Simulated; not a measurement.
Starting structure for H2O on the (000-1) surface of 4H silicon carbide (H on every top atom; a constructed slab, bottom: 1 H on 1 bottom sites), one in a cell of 33 Å², started at the site 'top H'.

```yaml
crystal:
  lattice:
    - [6.18818, 0.00000, 0.00000]
    - [-3.09409, 5.35912, 0.00000]
    - [0.00000, 0.00000, 30.00000]
  atoms:
    - { symbol: Si, position: [0.33333, 0.16667, 0.36876] }
    - { symbol: Si, position: [0.33333, 0.66667, 0.36876] }
    - { symbol: Si, position: [0.83333, 0.16667, 0.36876] }
    - { symbol: Si, position: [0.83333, 0.66667, 0.36876] }
    - { symbol: C, position: [0.00000, 0.00000, 0.38990] }
    - { symbol: C, position: [0.00000, 0.50000, 0.38990] }
    - { symbol: C, position: [0.50000, 0.00000, 0.38990] }
    - { symbol: C, position: [0.50000, 0.50000, 0.38990] }
    - { symbol: Si, position: [0.00000, 0.00000, 0.45303] }
    - { symbol: Si, position: [0.00000, 0.50000, 0.45303] }
    - { symbol: Si, position: [0.50000, 0.00000, 0.45303] }
    - { symbol: Si, position: [0.50000, 0.50000, 0.45303] }
    - { symbol: C, position: [0.16667, 0.33333, 0.47405] }
    - { symbol: C, position: [0.16667, 0.83333, 0.47405] }
    - { symbol: C, position: [0.66667, 0.33333, 0.47405] }
    - { symbol: C, position: [0.66667, 0.83333, 0.47405] }
    - { symbol: Si, position: [0.16667, 0.33333, 0.53743] }
    - { symbol: Si, position: [0.16667, 0.83333, 0.53743] }
    - { symbol: Si, position: [0.66667, 0.33333, 0.53743] }
    - { symbol: Si, position: [0.66667, 0.83333, 0.53743] }
    - { symbol: C, position: [0.00000, 0.00000, 0.55871] }
    - { symbol: C, position: [0.00000, 0.50000, 0.55871] }
    - { symbol: C, position: [0.50000, 0.00000, 0.55871] }
    - { symbol: C, position: [0.50000, 0.50000, 0.55871] }
    - { symbol: Si, position: [0.00000, 0.00000, 0.62187] }
    - { symbol: Si, position: [0.00000, 0.50000, 0.62187] }
    - { symbol: Si, position: [0.50000, 0.00000, 0.62187] }
    - { symbol: Si, position: [0.50000, 0.50000, 0.62187] }
    - { symbol: C, position: [0.33333, 0.16667, 0.64175] }
    - { symbol: C, position: [0.33333, 0.66667, 0.64175] }
    - { symbol: C, position: [0.83333, 0.16667, 0.64175] }
    - { symbol: C, position: [0.83333, 0.66667, 0.64175] }
    - { symbol: H, position: [0.33333, 0.16667, 0.31875] }
    - { symbol: H, position: [0.33333, 0.66667, 0.31875] }
    - { symbol: H, position: [0.83333, 0.16667, 0.31875] }
    - { symbol: H, position: [0.83333, 0.66667, 0.31875] }
    - { symbol: H, position: [0.33333, 0.16667, 0.67861] }
    - { symbol: H, position: [0.33333, 0.66667, 0.67861] }
    - { symbol: H, position: [0.83333, 0.16667, 0.67861] }
    - { symbol: H, position: [0.83333, 0.66667, 0.67861] }
    - { symbol: O, position: [0.33333, 0.16667, 0.71861] }
    - { symbol: H, position: [0.50213, 0.31035, 0.72361] }
    - { symbol: H, position: [0.35845, 0.02299, 0.72361] }
```

The numbers are results of PBE (plane waves to 420 eV, PAW), not measurements.

Slab: 43 atoms, 10.8 Å thick at the start with caps and adatoms under the adsorbate (thin: gaps and levels are the slab's own); k 4x4x1, smearing 0.01 eV, dipole-corrected; 20 atoms held, the rest relaxed; no symmetry held; no spin, no spin-orbit, no U, no dispersion correction. Held atoms (counted from 1): 1, 2, 3, 4, 5, 6, 7, 8, 9, 10, 11, 12, 13, 14, 15, 16, 33, 34, 35, 36.

Problem. Which atoms move most when this structure relaxes, how far, and what energy is gained?

Solution. the energy falls by 2.09 eV. At the end no host atom lies within bonding distance. In PBE it is, or lies within 0.03 eV of, the lowest of the starts that converged. Moves over a fifth of the largest (Å, atoms counted from 1):

| atom | Δx | Δy | Δz |
|---|---|---|---|
| H43 | 0.33 | 0.16 | 1.84 |
| O41 | 0.44 | 0.11 | 1.56 |
| H42 | 0.53 | -0.15 | 0.95 |

Path of the relaxation:

| step | E − E_final (eV) |
|---|---|
| 1 | 2.093 |
| 4 | 0.275 |
| 8 | 0.018 |
| 12 | 0.010 |
| 16 | 0.008 |
| 19 | 0.006 |
| 25 | 0.004 |
| 28 | 0.000 |
